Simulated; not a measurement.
**Cs, response to strain**

The parent structure is Cs in the fcc (Cu type) structure (space group Fm-3m, No. 225; a = 7.577 Å; relaxed with 0.1 eV smearing). Axes: x, y, z lie along the cube axes.

Strains are applied to the cell and any free atomic positions relax; under stress the whole cell relaxes.

The values are results of PBEsol (plane waves to 420 eV, PAW, spin-orbit coupling left out), not measurements.

Notes on the quantities. energy relative to the base: free energy F.

| change | volume per atom | space group | energy relative to the base | pressure |
|---|---|---|---|---|
| base | 108.76 Å³ | Fm-3m (No. 225) | 0 meV/atom | 0.0 GPa |
| isotropic strain −0.26 % | 107.91 Å³ | Fm-3m (No. 225) | +0.1 meV/atom | 0.0 GPa |
| isotropic strain +1.18 % | 112.65 Å³ | Fm-3m (No. 225) | +0.8 meV/atom | -0.1 GPa |
| uniaxial strain ε_xx = +4.77 % | 113.95 Å³ | I4/mmm (No. 139) | +1.6 meV/atom | -0.1 GPa |
| uniaxial strain ε_zz = +2.37 % | 111.34 Å³ | I4/mmm (No. 139) | +0.4 meV/atom | 0.0 GPa |
| tensor shear ε_xz = +2.00 % | 108.71 Å³ | Immm (No. 71) | +0.8 meV/atom | 0.0 GPa |
| uniaxial stress, 5 GPa compression along x | 77.03 Å³ | I4/mmm (No. 139) | +0.412 eV/atom | – |

Stability under load was not tested beyond the relaxation. All final runs are without spin polarisation. Under uniaxial stress, 5 GPa compression along x the cell changed shape so far that it is another structure. This is not the structure that Cs has at room temperature and ambient pressure.

The program is an electronic-structure code.
